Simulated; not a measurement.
Response to strain in TlBr

Take TlBr in the CsCl type structure (space group Pm-3m, No. 221; a = 3.9145 Å) as the base. Axes: x, y, z lie along the cube axes.

Strains are applied to the cell and any free atomic positions relax; under biaxial strain the out-of-plane vector relaxes too.

The values are results of PBEsol (plane waves to 420 eV, PAW, without spin-orbit coupling), not measurements.

Candidates:
(a) biaxial strain +1.50 %, plane normal [001], relaxed out of plane
(b) biaxial strain +1.00 %, plane normal [001], relaxed out of plane
(c) biaxial strain −1.00 %, plane normal [001], relaxed out of plane
(d) biaxial strain −0.50 %, plane normal [001], relaxed out of plane
(e) biaxial strain +0.50 %, plane normal [001], relaxed out of plane

**Question.** Order them by out-of-plane strain, highest first.

**Answer.** (c) biaxial strain −1.00 %, plane normal [001], relaxed out of plane (+0.88 %), (d) biaxial strain −0.50 %, plane normal [001], relaxed out of plane (+0.43 %), (e) biaxial strain +0.50 %, plane normal [001], relaxed out of plane (-0.44 %), (b) biaxial strain +1.00 %, plane normal [001], relaxed out of plane (-0.85 %), (a) biaxial strain +1.50 %, plane normal [001], relaxed out of plane (-1.24 %)

Whether these cells are dynamically stable was not tested.

The program is a quantum-chemistry and plane-wave code.
